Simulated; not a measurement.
**Response to strain in RbBr**

Take RbBr in the rock salt structure (space group Fm-3m, No. 225; a = 6.8433 Å) as the base.

Strains are applied to the cell and any free atomic positions relax.

Level of theory: PBEsol (plane waves to 420 eV, PAW, no SOC).

```csv
isotropic strain (%),pressure (GPa)
-3,1.6
-2,1.0
-1.5,0.7
-1,0.5
0,0.0
1,?
1.5,-0.5
2,-0.7
3,-1.0
```

Q: Fit P = P₀ − Bδ + Cδ² with δ = (1 + ε)³ − 1 to the rows shown and predict the withheld row.

A: Least squares on the printed values gives P₀ = 0.0 GPa, B = 14.4 GPa, C = 38.9 GPa (largest residual 0.1 GPa); this predicts -0.4 GPa, and the run gives -0.4 GPa, in agreement.

No phonon test of stability was made.

The program is a quantum-chemistry and plane-wave code.
